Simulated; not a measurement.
**Pb, response to strain**

Take Pb in the fcc (Cu type) structure (space group Fm-3m, No. 225; a = 4.9341 Å; relaxed with 0.1 eV smearing) as the base. Axes: x, y, z lie along the cube axes.

Strains are applied to the cell and any free atomic positions relax.

Level of theory: PBEsol (PAW, no spin-orbit coupling).

Notes on the quantities. energy relative to the base: free energy F; pressure: mean of the normal stresses, compression positive.

```csv
change,energy relative to the base,pressure,shortest interatomic distance
base,0 meV/atom,0.0 GPa,3.489 Å
uniaxial strain ε_zz = −3.00 %,+5.1 meV/atom,1.6 GPa,3.437 Å
uniaxial strain ε_zz = −2.00 %,+2.2 meV/atom,1.0 GPa,3.454 Å
uniaxial strain ε_zz = −1.50 %,+1.2 meV/atom,0.7 GPa,3.463 Å
uniaxial strain ε_zz = −1.00 %,[?],[?],[?]
uniaxial strain ε_zz = −0.50 %,+0.1 meV/atom,0.2 GPa,3.480 Å
uniaxial strain ε_zz = +0.50 %,+0.1 meV/atom,-0.2 GPa,3.489 Å
uniaxial strain ε_zz = +1.50 %,+1.2 meV/atom,-0.7 GPa,3.489 Å
uniaxial strain ε_zz = +2.50 %,+3.2 meV/atom,-1.1 GPa,3.489 Å
uniaxial strain ε_zz = +3.00 %,+4.5 meV/atom,-1.3 GPa,3.489 Å
```

Fill in the withheld entries from the trend.


- uniaxial strain ε_zz = −1.00 %, energy relative to the base: +0.5 meV/atom
- uniaxial strain ε_zz = −1.00 %, pressure: 0.5 GPa
- uniaxial strain ε_zz = −1.00 %, shortest interatomic distance: 3.472 Å

No phonon test of stability was made.
